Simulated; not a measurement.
Consider La₂O₃ (space group P-3m1, No. 164; a = 3.906 Å, c = 6.040 Å).

It is then changed as follows: a hydrostatic pressure of 3 GPa.

Levels (PAW): PBEsol (420 eV, no SOC); r2SCAN (500 eV, no spin-orbit coupling).

The geometry is relaxed with PBEsol.

| Quantity | Result |
|---|---|
| PBEsol lowest conduction level above the VBM at special points | K 3.77 eV; M 3.81 eV; H 4.24 eV; Γ 4.33 eV |
| PBEsol smallest direct gap | 3.85 eV |
| PBEsol gap character | indirect, L → K |

With r2SCAN at the same geometry, the lowest conduction level above the VBM at special points changes from K 3.77 eV; M 3.81 eV; H 4.24 eV; Γ 4.33 eV to K 4.23 eV; M 4.32 eV; H 4.73 eV; Γ 4.91 eV; the smallest direct gap goes up by 0.482 eV to 4.34 eV; the gap character stays indirect, L → K.

Single points use the geometry relaxed with PBEsol. Their cutoffs differ, which shifts pressures a little. Load acts through the strain it causes; cell and atoms are relaxed under it. No phonon test of stability was made.
